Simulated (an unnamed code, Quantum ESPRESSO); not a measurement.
A Quantum ESPRESSO input for a self-consistent single point of CaCd2 (Imma, 6 atoms in the cell) (DFT, LDA (PZ), plane waves, GBRV 1.5 ultrasoft (LDA) pseudopotentials):

```fortran
&CONTROL
   calculation = 'scf',
   prefix = 'cacd2',
   outdir = './tmp',
   pseudo_dir = './',
   tprnfor = .true.,
   tstress = .true.,
/
&SYSTEM
   ibrav = 0,
   nat = 6,
   ntyp = 2,
   ecutwfc = 40,
   ecutrho = 200,
   occupations = 'smearing',
   smearing = 'fd',
   degauss = 0.0073499,
/
&ELECTRONS
   conv_thr = 1.0d-10,
   mixing_beta = 0.5,
/
ATOMIC_SPECIES
Ca    40.0780  ca_lda_v1.uspp.F.UPF
Cd   112.4140  cd_lda_v1.uspp.F.UPF
ATOMIC_POSITIONS {crystal}
Ca    0.791450000    0.541450000    0.250000000
Ca    0.208550000    0.458550000    0.750000000
Cd    0.616670000    0.164550000    0.452120000
Cd    0.383330000    0.835450000    0.547880000
Cd    0.212430000    0.164550000    0.047880000
Cd    0.787570000    0.835450000    0.952120000
K_POINTS {automatic}
4 4 4  0 0 0
CELL_PARAMETERS {bohr}
  -4.572298183     7.016672154     7.774168870
   4.572298183    -7.016672154     7.774168870
   4.572298183     7.016672154    -7.774168870
```

Q: Write the same calculation as an input for the unnamed code.

A: This is the input that was run; spellings and numerical settings could be chosen otherwise.

Unnamed-code input:
```yaml
# CaCd2
crystal:
  lattice:
    - [-2.419556, 3.713063, 4.113913]
    - [2.419556, -3.713063, 4.113913]
    - [2.419556, 3.713063, -4.113913]
  atoms:
    - { symbol: Ca, position: [0.791450, 0.541450, 0.250000] }
    - { symbol: Ca, position: [0.208550, 0.458550, 0.750000] }
    - { symbol: Cd, position: [0.616670, 0.164550, 0.452120] }
    - { symbol: Cd, position: [0.383330, 0.835450, 0.547880] }
    - { symbol: Cd, position: [0.212430, 0.164550, 0.047880] }
    - { symbol: Cd, position: [0.787570, 0.835450, 0.952120] }
kpoints:
  mp_grid: { grid: [4, 4, 4] }
hamiltonian:
  xc: lda
  pseudopotentials: { paw: { folder: ./paw }, kind: paw }
scf:
  occupations: { method: fermi_dirac, width: 0.1 }
output:
  forces: true
  eigenvalues: true
  stress: true
```

Basis settings and potentials, where a program has them, do not carry over. This input uses DFT, LDA (PW92), plane waves, PAW files made with PBE. LDA parametrisations can differ slightly between programs.

The starting cell comes from a database of computed structures (which also holds hypothetical and non-ambient phases and stackings), without a prior relaxation at this level. For this run, on top of that: lattice scaled by 0.98.
